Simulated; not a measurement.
Se vacancy (V_Se) in trigonal Se (start: the Se site; 54-site cell, 2×2×2 Γ-centred sampling), host crystal and elements as references (Δμ(Se) = 0.00 eV; only phases computed here count, gases as isolated molecules at 0 K). Computed with PBE-D3(BJ), PAW (plane waves to 420 eV). In charge state 0 (not spin-polarised) the formation energy is 1.29 eV. This value is provisional: the host wasn't shown to be fully relaxed on this sampling, atoms far from the vacancy still stand about 0.04 Å off their host places, and no spin-polarised state was tried. The crystal has 4.08 × 10^22 Se sites per cm³.

### Question
Estimate the equilibrium concentration at 900 K in the dilute limit, leaving out vibrational entropy and degeneracy. This is a formal exercise: selenium melts far below 900 K, so the crystal is taken as hypothetically kept solid.

### Answer
kT = 0.0776 eV; c = N exp(−E_f / kT) = 4.08 × 10^22 × exp(−16.6) ≈ 2 × 10^15 cm^-3. An error of 0.2 eV in E_f moves this by a factor of 13.
